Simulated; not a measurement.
Substrate model: Si(100) 2x1 dimer surface, one row of 4 dimers, 5 layers, bottom layer H-capped and fixed, every top atom capped by H; cell 7.7 x 15.3 Å; about 5 Å thick over its heavy atoms, 24 atoms held; the lower dihydride is canted and the layers over it are shifted sideways by a few tenths of an Å, alike in all states. All values below come from PBE-D3(BJ) (plane waves to 420 eV, PAW). k mesh 2 x 1 x 1. Some slab states, those with an expected open shell, are spin-polarised and the others are not. Slab thickness, cell and mesh are as stated and are not converged limits. Energies are static: no zero-point or thermal part. Relaxed states are local minima reached from one prepared geometry each.

One SiH3 a cell is brought to Si(100)-2x1:H. Relaxed result near the molecule:

```csv
atom,x (Å),y (Å),z (Å)
Si(32),1.672,8.298,7.610
Si(34),4.077,8.300,7.612
Si(35),4.078,12.148,7.609
H(60),4.625,8.267,9.009
H(61),1.118,8.253,9.004
H(62),1.124,12.157,9.001
H(63),4.624,12.155,9.008
Si(c0),2.248,10.593,11.036
H(c1),2.551,12.029,11.315
H(c2),2.953,10.126,9.802
H(c3),0.777,10.351,10.943
```

Task: What is the adsorption energy against the free SiH3 and the slab before, and how much of it is dispersion?

Result: -0.23 eV (negative: bound); the D3 term gives -0.25 eV of it, the free SiH3 being spin-polarised. Its closest contact to the surface is H(c2) to H(60) at 2.62 Å; no covalent or hydrogen bond holds it, so it is physisorbed.
